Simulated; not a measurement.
```yaml
crystal:
  lattice:
    - [4.05835, 0.00000, 0.00000]
    - [-2.02917, 3.51463, 0.00000]
    - [0.00000, 0.00000, 6.69255]
  atoms:
    - { symbol: Ge, position: [0.00000, 0.00000, 0.00030] }
    - { symbol: Ge, position: [0.00000, 0.00000, 0.37470] }
    - { symbol: Ge, position: [0.66667, 0.33333, 0.50030] }
    - { symbol: Ge, position: [0.66667, 0.33333, 0.87470] }
```

Values marked by level come from PBE (plane waves to 420 eV, PAW); HSE06 (plane waves to 420 eV, PAW). Geometries and values that name no level are of the first. No spin–orbit coupling; PBE gaps are too small against experiment. Its k-point mesh 12×12×6, Fermi–Dirac width 0.01 eV. HSE06 ran on meshes of its own (6×6×3); its edges and gaps are taken over the mesh and over extra points off it, mostly where PBE has its edges.

Q: Which polytype is this, and how does it compare with the cubic form?

A: Ge 2H (hh), stacking AC, hexagonality 100 %, space group P6_3/mmc (in a form that need not be the stable one); +17.7 meV/atom against 3C, layer spacing over a = 0.8245 (ideal 0.8165), HSE06 gap 0.24 eV.
